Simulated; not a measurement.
Starting structure for a constructed model of the (111) surface of fcc Al, a layer of Re in place of the second plane (bottom of the slab: a bare face, its two planes held).

```
CELL_PARAMETERS angstrom
      2.85810     0.00000     0.00000
     -1.42905     2.47518     0.00000
      0.00000     0.00000    28.50000
ATOMIC_POSITIONS crystal
  Al 0.33333 0.66667 0.28898
  Al 0.66667 0.33333 0.37086
  Al 0.00000 0.00000 0.45274
  Al 0.33333 0.66667 0.53463
  Re 0.66667 0.33333 0.62282
  Al 0.00000 0.00000 0.71102
```

Computed with PBE (plane waves to 420 eV, PAW).

Model: 6-atom slab, 12.0 Å thick at the start with caps and adatoms (thin: gaps and levels are the slab's own), 15x15x1 mesh, Fermi-Dirac 0.1 eV, dipole correction, 2 atoms held, the rest relaxed; symmetry of the start imposed; no spin, no spin-orbit, no U. Held atoms (counted from 1): 1, 2.

Which atoms move most when this structure relaxes, how far, and what energy is gained?

the energy falls by 0.63 eV. In PBE it lies 0.07 eV a 1x1 cell over the lowest computed structure of the same composition (a layer of Re in place of the third plane). Moves over a fifth of the largest (Å, atoms counted from 1):

```json
[
 {"atom": "Al6", "Δx": "0.00", "Δy": "0.00", "Δz": "-0.73"},
 {"atom": "Re5", "Δx": "0.00", "Δy": "0.00", "Δz": "-0.35"}
]
```

Path of the relaxation:

```
step  E − E_final (eV)  largest force component (eV/Å)
----  ----------------  ------------------------------
1                0.625                           1.366
2                0.226                           0.851
3                0.049                           0.272
4                0.008                           0.126
5                0.000                           0.025
6                0.000                           0.004
```
